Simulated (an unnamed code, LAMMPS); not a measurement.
## Ge well of 13 atomic layers along [001] in random Si0.2Ge0.8, interfaces graded over 4 layers

Cell 17.11 × 17.11 × 57.38 Å, Si93Ge627, 720 atoms. Prepared with Tersoff's 1989 multicomponent potential (SiCGe.tersoff) run with LAMMPS: minimisation of the atoms in this fixed cell, which the potential finds stretched (pressure -3.3 GPa). 

That structure was relaxed on in the same fixed cell with the unnamed code with PBE, support functions at accuracy medium on the grid of 370 eV. Basis: localised support functions (accuracy medium) on a full density matrix. k-points: zone centre alone; occupations: Fermi-Dirac, 0.010 eV; spin polarisation not allowed. No spin-orbit coupling.

What does DFT change in the classical structure at this fixed cell?

The energy falls by 0.4 meV an atom over 3 steps; atoms move by 0.023 Å root mean square, 0.05 Å at most.
```
quantity                   classical minimum  after DFT steps
-------------------------  -----------------  ---------------
4-fold atoms (%)                       100.0            100.0
spread of bond angles (°)                0.7              0.9
```
